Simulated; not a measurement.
MgSe under load (space group I4/mmm), r2SCAN with spin-orbit coupling, rigid bands run with an electronic-structure code. Condition of this run: biaxial stress xx = yy = 1 GPa (compression positive) (the target of the relaxation). Band gap 2.32 eV, N_c = 9.61e18 cm⁻³ and N_v = 2.76e19 cm⁻³ at 300 K, conductivity masses along z (a = (0.00, 2.72, 2.75) Å; b = (2.72, 0.00, 2.75) Å; c = (2.72, 2.72, 0.00) Å) of 0.269 mₑ (electrons) and 0.900 mₑ (holes). Take k_BT = 0.02585 eV.

Question: A film of it is 3 nm thick, with its normal along the direction named. Estimate the confinement energies in an infinite well.

Answer: ħ²π²/(2m t²) = 0.376 eV·nm²/(m/mₑ × t²) gives 155 meV for electrons and 46.4 meV for holes, so the gap would widen to about 2.52 eV. Finite barriers and nonparabolic bands lower this, and with several valleys or bands the heaviest mass along the normal sets the lowest level, not this average.

Question: What built-in voltage has an abrupt junction with N_A = 1e17 and N_D = 1e18 cm⁻³, all dopants ionised?

Answer: V_bi = E_g/e − (k_BT/e) ln(N_c N_v/(N_A N_D)) = 2.32 − 0.02585 × 7.88 = 2.12 V, for the computed gap.

Question: Find the intrinsic carrier density and the intrinsic Fermi level.

Answer: n_i = √(N_c N_v) exp(−E_g/2k_BT) = 1.63e19 × exp(−44.87) = 5.3e-1 cm⁻³. The level lies (k_BT/2) ln(N_v/N_c) = 14 meV from mid-gap (positive towards the conduction band). Each 0.1 eV added to the gap lowers n_i by a factor of 6.9.

Rigid bands with the computed gap; masses take one relaxation time for all states.
